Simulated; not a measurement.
PbO: strain along the normal

PbO (litharge, P4/nmm, 20.318 Å³/atom at rest, c along z) under an equal strain ε in the (001) plane with the normal axis free, as in a coherent film. PBE-D3(BJ) in a plane-wave DFT program (PAW, default set), 420 eV, 8×8×7 Γ-centred mesh, Fermi-Dirac smearing 0.05 eV; ions are relaxed within the symmetry of each cell.

Here s stands for strain and y for normal strain.

| strain (%) | normal strain (%) |
|---|---|
| -3.00 | ? |
| -1.20 | 1.72 |
| -0.60 | 0.84 |
| 0.00 | 0.00 |
| 0.60 | -0.86 |
| 1.20 | -1.74 |

Fit y against s with a straight line, and predict the withheld value at s = -3.00.

Means: s 0, y -0.008. About the means, the sum of products is -5.1720 and the sum of squares of s is 3.6000; the slope is their ratio. Least squares gives y = -0.008 - 1.4367·s. Residuals (row less fit): 0.004, -0.014, 0.008, 0.010, -0.008; standard error 0.012 (degrees of freedom: 3). The slope, -1.44 ± 0.01, is the elastic response of the normal axis, −2C13/C33. At the withheld row, y = -0.008 - 1.4367 × (-3.0) = 4.302%. The calculation gives 4.24%, 0.062% below the prediction (1.0 % of the range of y in the table). The row lies outside the fitted rows, so this is an extrapolation. From the scatter of the fitted rows alone, a prediction at this place has a standard error of 0.023%, so the miss is 2.7 times that.

The slope changes along the series, so a straight line fitted near zero strain drifts off further out. Rows are the converged runs of the series near zero and its far end; series whose fitted rows scatter by over a few per cent of the range, as at a crossing or softening among them, aren't shown in this form. Most that stay on the fit to the last digits aren't either.
